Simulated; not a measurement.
A periodic model of amorphous Si₄₈: The frame is taken from the quench, at a set temperature of 300 K (mean kinetic temperature of the stretch 323 K), run with the CHGNet potential and a short-range wall. The volume is set by the preparation, not predicted. It is a model cell: composition and starting density were chosen by hand, and all elements were melted together. Levels lie close to the Fermi energy in this frame, and no moments were tried. The stretch lasted under a few ps.

```
Si
1.0
    9.77324     0.00000     0.00000
    0.00000     9.77324     0.00000
    0.00000     0.00000     9.77324
Si
48
Cartesian
  8.37562   9.13498   5.11805
  2.71097   1.25577   7.11464
  3.14871   3.63363   6.33300
  7.67284   0.65831   1.39685
  2.46153   0.07276   1.71281
  6.13200   2.74653   8.60607
  4.58174   8.03770   7.24113
  5.78081   1.71250   2.55591
  0.68622   6.77249   6.97449
  0.96815   4.36339   7.29250
  2.83558   1.71945   9.53344
  1.15097   8.16440   0.92845
  0.95587   0.77889   3.40631
  6.73927   6.78337   5.03304
  2.34346   9.75183   5.16722
  2.95332   4.56431   1.33887
  4.37120   0.11871   3.63219
  7.08400   4.52014   5.62193
  7.73553   7.33317   8.26457
  5.55640   6.17179   8.22412
  9.11279   6.81582   5.17432
  4.42910   7.64639   2.68027
  9.37363   2.35516   0.44928
  7.57805   4.11135   0.05946
  5.91820   9.11106   5.48191
  1.23190   3.83335   9.60947
  9.16116   3.20839   6.00405
  8.78469   0.95001   6.69516
  6.59394   9.22155   9.49201
  2.74820   7.63652   5.83032
  4.23155   9.14656   9.21720
  6.57715   0.76525   7.46071
  6.56327   6.50184   2.65646
  5.28976   4.23630   6.96320
  9.06349   5.90448   0.01146
  0.63680   2.91179   4.05607
  0.38278   5.88802   3.35807
  0.60145   0.88676   8.28120
  2.85576   6.15523   3.77548
  8.81019   7.14306   2.03984
  8.87937   9.24708   2.85816
  0.25941   8.30216   8.50281
  2.82064   3.83060   4.00377
  3.23351   7.05287   0.46477
  9.10160   3.80913   2.50713
  4.71547   2.80210   0.76488
  5.59034   5.14251   0.72229
  6.83276   3.87363   3.27014
```

All values below come from PBE, scalar-relativistic without spin-orbit coupling (plane waves to 420 eV, PAW). Sampling: one k-point at (1/4, 1/4, 1/4); Fermi-Dirac width 0.05 eV; no spin polarisation. One k-point is coarse where levels lie close to the Fermi energy, as here: forces can move by some tenths of an eV/Å on a denser mesh.

Q: What static pressure (without the ions' kinetic part) does the frame have on this sampling and cutoff?

A: 0.68 GPa

Q: Predict the force on each atom.

A: 
```tsv
atom	Fx	Fy	Fz
Si1	-0.51	-0.80	-0.47
Si2	0.22	0.64	0.03
Si3	-0.75	-0.68	0.20
Si4	-0.56	1.57	-0.53
Si5	0.61	1.50	-0.62
Si6	-0.51	0.48	-0.58
Si7	-0.28	-0.12	-1.13
Si8	0.67	0.66	-0.42
Si9	1.88	-1.25	-0.73
Si10	1.02	0.60	0.20
Si11	-0.11	-0.42	0.88
Si12	-0.40	-1.04	-0.73
Si13	0.46	-0.97	-0.03
Si14	0.27	0.06	0.05
Si15	0.74	0.54	-0.63
Si16	0.55	0.33	0.22
Si17	-0.25	-0.86	0.71
Si18	0.57	-0.80	-1.08
Si19	0.05	0.66	0.70
Si20	0.03	0.17	0.41
Si21	-0.79	0.66	0.21
Si22	-0.23	-0.39	-1.08
Si23	-1.37	-0.43	0.31
Si24	0.88	-0.88	0.15
Si25	-0.28	-0.08	0.44
Si26	0.20	0.43	-0.49
Si27	-0.51	0.30	0.46
Si28	-0.47	1.22	0.03
Si29	0.10	-0.58	-0.78
Si30	-0.84	-1.88	0.06
Si31	-0.55	0.24	0.56
Si32	0.21	-0.38	0.16
Si33	-0.70	-0.83	-0.15
Si34	-0.22	-0.50	1.07
Si35	0.38	0.08	-0.02
Si36	0.75	0.45	0.67
Si37	0.68	-0.64	-0.38
Si38	0.24	-0.18	0.69
Si39	-0.61	0.99	0.70
Si40	0.20	-0.46	-0.84
Si41	0.17	0.40	0.85
Si42	-0.63	0.81	1.18
Si43	0.19	-0.26	-0.51
Si44	0.53	0.03	0.93
Si45	-0.78	0.84	-0.97
Si46	-0.43	-0.17	-0.40
Si47	0.03	0.62	0.40
Si48	0.11	0.30	0.30
```
(forces in eV/Å)
